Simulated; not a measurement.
# Converging the k-point mesh: the (100) slab of Ge2Pt (cut from a parent of space group no. 58; 12 atoms in the cell)

```
CELL_PARAMETERS angstrom
      6.20296     0.00000     0.00000
      0.00000     2.97979     0.00000
      0.00000     0.00000    24.52750
ATOMIC_POSITIONS crystal
  Ge 0.37320 0.00000 0.40208
  Ge 0.62680 0.00000 0.48124
  Ge 0.12680 0.50000 0.28539
  Ge 0.87320 0.50000 0.36455
  Pt 0.00000 0.00000 0.44166
  Pt 0.50000 0.50000 0.32497
  Ge 0.37320 0.00000 0.63544
  Ge 0.62680 0.00000 0.71461
  Ge 0.12680 0.50000 0.51876
  Ge 0.87320 0.50000 0.59792
  Pt 0.00000 0.00000 0.67503
  Pt 0.50000 0.50000 0.55834
```

Method of the run: PBEsol, default PAW files made with PBE (plane waves).

Base settings: basis.ecutwfc = 420 eV; kpoints.mp_grid.grid = 3 5 1; hamiltonian.xc = pbesol; hamiltonian.pseudopotentials = {kind: paw} (the program's default PAW files); scf.occupations.method = fermi_dirac; scf.occupations.width = 0.1 eV.

Only quantities that move along the ladder and can be compared are tabulated.

The starting cell comes from a database of computed structures (which also holds hypothetical and non-ambient phases and stackings), without a prior relaxation at this level. The slab is cut from that crystal, and its faces are unrelaxed. Its lattice was rescaled by up to half a per cent. Spin polarisation is off. In the base run, forces exceed 1 eV/Å. Without a gap this mesh is coarse (it stands for a supercell whose shortest in-plane vector is 15 Å).

```csv
kpoints.mp_grid.grid,free energy less the last step's (meV/atom),largest difference of a force vector from the last step's (eV/Å)
1 2 1,-211.87,1.477
1 3 1,-224.25,2.013
2 3 1,18.90,0.685
2 4 1,23.18,0.339
3 5 1,-6.10,0.171
3 6 1,-9.28,0.105
4 7 1,4.90,0.048
4 8 1,2.88,0.036
5 9 1,-1.45,0.028
6 11 1,0.87,0.014
6 13 1,-0.06,0.007
7 15 1,0.09,0.004
9 18 1,-0.05,0.005
10 21 1,0.00,0.001
12 24 1,0.02,0.000
14 28 1,0.00,0.000
```

Coarsest kpoints.mp_grid.grid that holds the forces within 0.01 eV/Å of the last step, with all finer ones: 6 13 1; the step before is off by 0.014 eV/Å.

Coarsest kpoints.mp_grid.grid that holds the free energy within 0.5 meV/atom of the last step, with all finer ones: 6 13 1; the step before is off by 0.87 meV/atom.

Keys are those of the program.
